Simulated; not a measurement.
## GeS: S → Cl

Take GeS in the GeS type structure (space group Pnma, No. 62; a = 10.662 Å, b = 3.682 Å, c = 4.355 Å; layered, stacked along the Cartesian x axis) as the base.

One thing is altered: every S is replaced by Cl, then cell and atoms are relaxed.

Calculations: PBE-D3(BJ) (PAW, no spin-orbit coupling), earlier PAW set. k-mesh 4×14×11 (Γ-centred); smearing 0.05 eV (Fermi–Dirac), for the changed cell.

```json
{
 "volume_per_atom": "22.62 Å³ (base 21.37 Å³)",
 "density": "3.97 g/cm³ (base 4.07 g/cm³)",
 "space_group": "Pnma (No. 62) (base Pnma (No. 62))",
 "shortest_interatomic_distance": "2.707 Å (base 2.463 Å)",
 "band_gap": "zero (base 1.23 eV)"
}
```

Cost of the whole job for the changed cell (relaxation, final SCF and bands): roughly 21 core-minutes.

No phonon test of stability was made. As relaxed here, GeCl is a hypothetical phase, not in the database extracts checked. The final runs are not spin-polarised. GeCl changed shape or symmetry markedly on relaxing and may have left the parent's structure type. The program warned that a D3 coordination switch lies within reach, so dispersion energies are less smooth here.
